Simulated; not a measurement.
Data:

```
CELL_PARAMETERS angstrom
      3.15806     0.00000     0.00000
      0.00000     3.15806     0.00000
      0.00000     0.00000     3.29954
ATOMIC_POSITIONS crystal
  Ti 0.00000 0.00000 0.00000
  Al 0.50000 0.50000 0.50000
```

No spin polarisation.

Level of theory: Kohn–Sham DFT with the PBEsol functional, run with PAW and 420 eV plane waves, spin-orbit coupling left out. k-mesh 18×18×18 (Γ-centred); smearing 0.1 eV (Fermi–Dirac).

Question: Predict the band gap and pressure.

Answer: 
- Band gap = zero
- Pressure (mean of the normal stresses, compression positive) = -4.7 GPa

The cells carry an imposed strain or load. Stability against distortions was not tested. The final runs are not spin-polarised. The cell was made from TiAl in the CsCl type structure (space group Pm-3m, No. 221; a cell from a computed database, its experimental status unchecked) by this change: uniaxial strain ε_zz = +4.48 %. TiAl has a high density of states at the Fermi level and may be magnetic at this level.
